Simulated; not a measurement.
Start of a relaxation of SnS2 on hBN (SnS2 octahedral (1T); layers strained to one cell):

```yaml
crystal:
  lattice:
    - [7.52646, 0.00000, 0.00000]
    - [-3.76323, 6.51810, 0.00000]
    - [0.00000, 0.00000, 24.41000]
  atoms:
    - { symbol: B, position: [0.11111, 0.22222, 0.36870] }
    - { symbol: B, position: [0.11111, 0.55556, 0.36870] }
    - { symbol: B, position: [0.11111, 0.88889, 0.36870] }
    - { symbol: B, position: [0.44444, 0.22222, 0.36870] }
    - { symbol: B, position: [0.44444, 0.55556, 0.36870] }
    - { symbol: B, position: [0.44444, 0.88889, 0.36870] }
    - { symbol: B, position: [0.77778, 0.22222, 0.36870] }
    - { symbol: B, position: [0.77778, 0.55556, 0.36870] }
    - { symbol: B, position: [0.77778, 0.88889, 0.36870] }
    - { symbol: N, position: [0.22222, 0.11111, 0.36870] }
    - { symbol: N, position: [0.22222, 0.44444, 0.36870] }
    - { symbol: N, position: [0.22222, 0.77778, 0.36870] }
    - { symbol: N, position: [0.55556, 0.11111, 0.36870] }
    - { symbol: N, position: [0.55556, 0.44444, 0.36870] }
    - { symbol: N, position: [0.55556, 0.77778, 0.36870] }
    - { symbol: N, position: [0.88889, 0.11111, 0.36870] }
    - { symbol: N, position: [0.88889, 0.44444, 0.36870] }
    - { symbol: N, position: [0.88889, 0.77778, 0.36870] }
    - { symbol: S, position: [0.66667, 0.83333, 0.51004] }
    - { symbol: S, position: [0.66667, 0.33333, 0.51004] }
    - { symbol: S, position: [0.16667, 0.83333, 0.51004] }
    - { symbol: S, position: [0.16667, 0.33333, 0.51004] }
    - { symbol: Sn, position: [0.00000, 0.00000, 0.57067] }
    - { symbol: Sn, position: [0.00000, 0.50000, 0.57067] }
    - { symbol: Sn, position: [0.50000, 0.00000, 0.57067] }
    - { symbol: Sn, position: [0.50000, 0.50000, 0.57067] }
    - { symbol: S, position: [0.83333, 0.66667, 0.63130] }
    - { symbol: S, position: [0.83333, 0.16667, 0.63130] }
    - { symbol: S, position: [0.33333, 0.66667, 0.63130] }
    - { symbol: S, position: [0.33333, 0.16667, 0.63130] }
```

Level of theory: PBE+D3(BJ) (plane waves to 420 eV, PAW). Scalar-relativistic, without spin–orbit coupling. Its k-point mesh 4×4×1, Fermi–Dirac width 0.01 eV. A dipole correction is on.

Held fixed: the whole cell; free forces relaxed under 0.02 eV/Å.

Q: What does it relax into, and how much energy is released?

A: The energy falls by 0.048 eV, and the end has space group P3m1, which the start had and the run cannot lower; the largest move of an atom within the cell is 0.109 Å (S29).

```yaml
crystal:
  lattice:
    - [7.52646, 0.00000, 0.00000]
    - [-3.76323, 6.51810, 0.00000]
    - [0.00000, 0.00000, 24.41000]
  atoms:
    - { symbol: B, position: [0.11116, 0.22233, 0.37096] }
    - { symbol: B, position: [0.11121, 0.55560, 0.37001] }
    - { symbol: B, position: [0.11116, 0.88884, 0.37096] }
    - { symbol: B, position: [0.44444, 0.22222, 0.37129] }
    - { symbol: B, position: [0.44440, 0.55560, 0.37001] }
    - { symbol: B, position: [0.44440, 0.88879, 0.37001] }
    - { symbol: B, position: [0.77778, 0.22222, 0.37129] }
    - { symbol: B, position: [0.77778, 0.55556, 0.37129] }
    - { symbol: B, position: [0.77767, 0.88884, 0.37096] }
    - { symbol: N, position: [0.22223, 0.11111, 0.37132] }
    - { symbol: N, position: [0.22225, 0.44450, 0.36961] }
    - { symbol: N, position: [0.22225, 0.77775, 0.36961] }
    - { symbol: N, position: [0.55552, 0.11103, 0.37111] }
    - { symbol: N, position: [0.55552, 0.44448, 0.37111] }
    - { symbol: N, position: [0.55550, 0.77775, 0.36961] }
    - { symbol: N, position: [0.88889, 0.11111, 0.37132] }
    - { symbol: N, position: [0.88897, 0.44448, 0.37111] }
    - { symbol: N, position: [0.88889, 0.77777, 0.37132] }
    - { symbol: S, position: [0.66733, 0.83367, 0.50836] }
    - { symbol: S, position: [0.66667, 0.33333, 0.50821] }
    - { symbol: S, position: [0.16633, 0.83367, 0.50836] }
    - { symbol: S, position: [0.16633, 0.33267, 0.50836] }
    - { symbol: Sn, position: [0.00000, 0.00000, 0.56782] }
    - { symbol: Sn, position: [0.99983, 0.49992, 0.56756] }
    - { symbol: Sn, position: [0.50008, 0.00017, 0.56756] }
    - { symbol: Sn, position: [0.50008, 0.49992, 0.56756] }
    - { symbol: S, position: [0.83315, 0.66629, 0.62704] }
    - { symbol: S, position: [0.83315, 0.16685, 0.62704] }
    - { symbol: S, position: [0.33333, 0.66667, 0.62685] }
    - { symbol: S, position: [0.33371, 0.16685, 0.62704] }
```
